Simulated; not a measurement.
**A computed series for BaTiO3: response to strain**

Base system: BaTiO3 in the cubic perovskite structure (space group Pm-3m, No. 221; a = 4.019 Å). Axes: x, y, z lie along the cube axes.

Strains are applied to the cell and any free atomic positions relax; under biaxial strain the out-of-plane vector relaxes too.

All numbers come from PBE (PAW, spin-orbit coupling left out).

Notes on the quantities. energy relative to the base: free energy F.

```csv
variant,band gap,out-of-plane strain,energy relative to the base
base,1.78 eV,–,0 meV/atom
"biaxial strain −2.50 %, plane normal [111], relaxed out of plane",1.77 eV,+1.39 %,(withheld)
"biaxial strain −2.00 %, plane normal [111], relaxed out of plane",1.78 eV,(withheld),+12 meV/atom
"biaxial strain −1.50 %, plane normal [111], relaxed out of plane",1.78 eV,+0.81 %,+6.8 meV/atom
"biaxial strain −1.00 %, plane normal [111], relaxed out of plane",1.79 eV,+0.53 %,+3.0 meV/atom
"biaxial strain −0.50 %, plane normal [111], relaxed out of plane",1.79 eV,+0.26 %,+0.7 meV/atom
```

**Question.** Some entries are withheld; estimate them.

**Answer.** 
- biaxial strain −2.50 %, plane normal [111], relaxed out of plane, energy relative to the base: +19 meV/atom
- biaxial strain −2.00 %, plane normal [111], relaxed out of plane, out-of-plane strain: +1.10 %

Stability against distortions was not tested. All final runs are without spin polarisation. Many cubic perovskites are stable only at high temperature; tilts and polar distortions were not tested. This is not the structure that BaTiO3 has at room temperature and ambient pressure.
